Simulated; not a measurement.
Consider interstitial Al in tetragonal SrTiO3, charge state +3. The step: a concerted move, in which Al travels most; the atom moves 1.09 Å along (-0.16, 0.10, -0.03) of the unit cell; the moving atom starts with neighbours O at 1.71, O at 1.87, 2 O at 1.89, O at 1.90 Å and ends with O at 1.72, 2 O at 1.77, O at 1.82 Å. DFT values are from the program (plane-wave PAW, 420 eV unless said) in a cell of 80 host sites, spin-restricted, static, with no finite-size correction. The charge state is imposed; whether it is stable for some Fermi level was not computed. Sites that were not tried may lie lower. For the PBE band: the saddle point's order was not checked.

```tsv
Level	Forward barrier (eV)	Cost of the band or of the saddle's single point
CHGNet universal potential (has no charge state), its own band	0.58	-
PBE, one k-point at (0.250, 0.250, 0.250), band relaxed	1.03	about 70 core-minutes (a rough figure)
PBE, a 2×2×2 k-point mesh shifted by half a step, same geometries	1.04	very roughly 2.7 core-minutes
r2SCAN at 500 eV, one k-point at (0.250, 0.250, 0.250), same geometries	?	around 90 core-seconds (rough)
```

Question: Fill in the missing entries.

Answer: 
- r2SCAN at 500 eV, one k-point at (0.250, 0.250, 0.250), same geometries, Forward barrier (eV): 0.99

The program is a code for electronic structure.
